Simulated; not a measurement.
# ZnSiP2: response to strain

Consider ZnSiP$_{2}$ in the chalcopyrite structure (space group I-42d, No. 122; a = 5.419 Å, c = 10.540 Å). Axes: x, y, z lie along a, b, c of the conventional cell.

Strains are applied to the cell and any free atomic positions relax; under biaxial strain the out-of-plane vector relaxes too.

Calculations: Kohn–Sham DFT with the PBE functional, run with PAW and 420 eV plane waves, spin-orbit coupling left out.

Notes on the quantities. in-plane stress: mean in-plane stress (compression positive).

```json
[
 {"change": "base", "in-plane stress": "–", "band gap": "1.36 eV", "volume per atom": "19.34 Å³"},
 {"change": "biaxial strain +0.75 %, plane normal [001], relaxed out of plane", "in-plane stress": "-1.0 GPa", "band gap": "1.28 eV", "volume per atom": "19.49 Å³"},
 {"change": "biaxial strain +1.50 %, plane normal [001], relaxed out of plane", "in-plane stress": "-1.9 GPa", "band gap": "1.21 eV", "volume per atom": "19.65 Å³"},
 {"change": "biaxial strain +2.25 %, plane normal [001], relaxed out of plane", "in-plane stress": "-2.8 GPa", "band gap": "1.14 eV", "volume per atom": "19.80 Å³"},
 {"change": "biaxial strain +3.00 %, plane normal [001], relaxed out of plane", "in-plane stress": "-3.6 GPa", "band gap": "1.08 eV", "volume per atom": "19.94 Å³"}
]
```

No phonon test of stability was made.
